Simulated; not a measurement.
# Input and output of a self-consistent single point for N2 (R3, 8 atoms in the cell) (unnamed code)

Method of the run: PBEsol, default PAW files made with PBE (plane waves; the unnamed code).

Input:

Unnamed-code input:
```yaml
crystal:
  lattice:
    - [5.786024, 0.000000, 0.000000]
    - [0.000000, 5.786024, 0.000000]
    - [0.000000, 0.000000, 5.786024]
  atoms:
    - { symbol: N, position: [0.068889, 0.068889, 0.068889] }
    - { symbol: N, position: [0.436100, 0.936100, 0.563900] }
    - { symbol: N, position: [0.563900, 0.436100, 0.936100] }
    - { symbol: N, position: [0.936100, 0.563900, 0.436100] }
    - { symbol: N, position: [0.954140, 0.954140, 0.954140] }
    - { symbol: N, position: [0.545860, 0.045860, 0.454140] }
    - { symbol: N, position: [0.454140, 0.545860, 0.045860] }
    - { symbol: N, position: [0.045860, 0.454140, 0.545860] }
basis:
  ecutwfc: 420.0
kpoints:
  mp_grid: { grid: [5, 5, 5] }
hamiltonian:
  xc: pbesol
  pseudopotentials: { kind: paw }
scf:
  occupations: { method: fixed }
output:
  forces: true
  eigenvalues: true
  stress: true
```

Log, with long lists cut:

```
WARN dft: RAYON_NUM_THREADS=1 ignored (pool sized by the plan → 1); use --threads N
Pseudopotentials: kind: paw
Pseudopotential: N, paw, valence charge 5
Crystal: 8 atoms, lattice volume = 193.705 Å³
Basis set: ecut = 420 eV, 3791 PW (Γ), exchange–correlation on 80×80×80 points (8 copies of the dense FFT grid, shifted against one another)
Bands: 28, of which v1, the nominal top of the filled ones, is band 20 counted from 1 (19 counted from 0)
Symmetry: 3 space group operations
Space group: R3 (ITA 146), of the structure as read, at distance tolerance 5.8e-5 Å
k-points: 23 of 125 (time reversal used)
PAW frozen core: N, regenerated for the run's functional, and the local potential with it
Initial density: superposition of atomic densities (neutral atoms: chi_scale 0, normalization atom), corrected by the library's trained network
Initial wavefunctions: pseudopotential atomic-orbital guess
Eigensolver: davidson
Functional: x = pbesol(κ = 0.804, μ = 0.12345679012345678), c = pbesol(β = 0.046)
SCF iter   1: F=—  HF=-3027.667418 eV  |F-HF|=—  |Δ(HF+E_count)|=         —  Δρ=6.44e-3  dr2=7.45e-2  ethr=1.77e-3  ⟨swp⟩=3.3  Hψ=2445  notcnv=0  defer=60
all-band conjugate gradients solve this SCF's bands
preconditioner: auto → Resta (q_TF=auto, 2.098 Å⁻¹)
SCF iter   2: F=—  HF=-3027.666062 eV  |F-HF|=—  |Δ(HF+E_count)|=   1.36e-3  Δρ=2.16e-3  dr2=9.32e-3  ethr=1.86e-4  ⟨swp⟩=3.0  Hψ=1253  notcnv=0  defer=138
SCF iter   3: F=—  HF=-3027.668437 eV  |F-HF|=—  |Δ(HF+E_count)|=   2.38e-3  Δρ=1.00e-3  dr2=1.79e-3  ethr=2.33e-5  ⟨swp⟩=2.0  Hψ=998  notcnv=0  defer=138
SCF iter   4: F=—  HF=-3027.668641 eV  |F-HF|=—  |Δ(HF+E_count)|=   2.04e-4  Δρ=6.18e-4  dr2=6.76e-4  ethr=4.48e-6  ⟨swp⟩=2.0  Hψ=1021  notcnv=0  defer=138
SCF iter   5: F=—  HF=-3027.668705 eV  |F-HF|=—  |Δ(HF+E_count)|=   6.35e-5  Δρ=2.68e-4  dr2=1.28e-4  ethr=1.69e-6  ⟨swp⟩=1.2  Hψ=588  notcnv=0  defer=60
SCF iter   6: F=—  HF=-3027.668723 eV  |F-HF|=—  |Δ(HF+E_count)|=   1.85e-5  Δρ=7.50e-5  dr2=1.06e-5  ethr=3.20e-7  ⟨swp⟩=3.0  Hψ=1180  notcnv=0  defer=60
SCF iter   7: F=—  HF=-3027.668560 eV  |F-HF|=—  |Δ(HF+E_count)|=   1.64e-4  Δρ=2.01e-5  dr2=4.49e-7  ethr=2.64e-8  ⟨swp⟩=2.8  Hψ=938  notcnv=0  defer=60
SCF iter   8: F=-3027.668560 eV  HF=-3027.668560 eV  |F-HF|=7.59e-10  |Δ(HF+E_count)|=   5.72e-7  Δρ=2.71e-6  dr2=8.90e-9  ethr=2.50e-10  ⟨swp⟩=8.7  Hψ=3042  notcnv=0
SCF 1 converged in 8 iterations: F = -3027.668560 eV  dr2 = 8.90e-9
SCF converged after 8 iterations
Free energy (F): -3027.668560 eV
Harris-Foulkes:  -3027.668560 eV  (|F-HF|=7.59e-10)
Internal energy: -3027.668560 eV  (E = F + TS)
E sigma→0 (E₀):  -3027.668560 eV
Fermi energy:    -5.881512 eV
--- Per-component energies (eV) ---
  E_band       = -432.187943
  E_kinetic    = 996.961080
  E_local      = -3041.493138  (includes V_loc(G=0)·N_el)
  E_nonlocal   = 384.017286
  E_hartree    = 978.923214
  E_xc         = -452.870892
  E_vxc        = -575.721740  (∫ρ·V_xc dr)
  E_paw        = -979.697254  (= ΣΔE_a)
  E_vpaw       = -153.801657  (= ΣTr[D̂ρ^β])
  E_aug_tail   = 0.000679  (compensation charges beyond the density's cutoff)
  E_ewald      = -913.734326
  E_core_change = 0.224791  (= ΣΔE_core)
  E_smearing   = -0.000000  (= −TS)
  E_closure    = 0.000000  (closes the sum)
  Σ components = -3027.668560   (vs F -3027.668560, Δ=0.00e0)
--- Forces (eV/Å), atoms counted from 1 ---
  atom   1  N     -3.49316024    -3.49316024    -3.49316024
  atom   2  N      0.03994100     0.03724522    -0.03886664
  atom   3  N     -0.03886664     0.03994100     0.03724522
  atom   4  N      0.03724522    -0.03886664     0.03994100
  atom   5  N      3.48393808     3.48393808     3.48393808
  atom   6  N     -0.03151478    -0.03051181     0.03292610
  atom   7  N      0.03292610    -0.03151478    -0.03051181
  atom   8  N     -0.03051181     0.03292610    -0.03151478
  max |Σ_I F_I| component: 3.07e-6 eV/Å
--- Stress (GPa, compression-positive) ---
       -1.753023      -1.897199      -1.897199
       -1.897199      -1.753023      -1.897199
       -1.897199      -1.897199      -1.753023
  P = ⅓ Tr σ = -1.7530 GPa (-17.530 kbar)
  The stress holds the Pulay correction. Without it, at fixed plane waves, as pw.x and ABINIT print it: P = -2.1387 GPa
--- Band table (eV; the first three rows and the last of 23) ---
  k-point 0: bands = ["-24.0022", "-23.9693", "-23.9693", "-23.2466", "-9.6693", "-9.3457", "-9.3457", "-9.2343", "-7.6161", "-7.5588", "-7.5588", "-7.4037", "-7.4037", "-7.3132", "-7.0294", "-7.0294", "-6.6530", "-5.9161", "-5.9161", "-5.8924", [...]
  k-point 1: bands = ["-23.9994", "-23.9722", "-23.9691", "-23.2467", "-9.6663", "-9.3460", "-9.3329", "-9.2434", "-7.6155", "-7.5674", "-7.5486", "-7.4350", "-7.4023", "-7.3492", "-7.0773", "-7.0417", "-6.5144", "-5.9519", "-5.9090", "-5.8906", [...]
  k-point 2: bands = ["-23.9929", "-23.9785", "-23.9690", "-23.2468", "-9.6614", "-9.3421", "-9.3093", "-9.2653", "-7.6229", "-7.5680", "-7.5378", "-7.4821", "-7.4082", "-7.3902", "-7.1197", "-7.0623", "-6.2750", "-6.0730", "-5.8985", "-5.8815", [...]
  k-point 22: bands = ["-23.9822", "-23.9790", "-23.9782", "-23.2468", "-9.6812", "-9.3419", "-9.3339", "-9.3219", "-7.6135", "-7.6063", "-7.5347", "-7.5072", "-7.3372", "-7.3136", "-7.0451", "-7.0227", "-6.1167", "-6.0709", "-6.0565", "-6.0244", [...]
```

The run converged in 8 iterations.

The starting cell comes from a database of computed structures (which also holds hypothetical and non-ambient phases and stackings), without a prior relaxation at this level. Its lattice was rescaled by up to half a per cent. One atom was moved a little off its site on purpose. Forces in this geometry exceed 1 eV/Å. The unnamed code's pressure includes its estimate of the finite-basis (Pulay) stress.
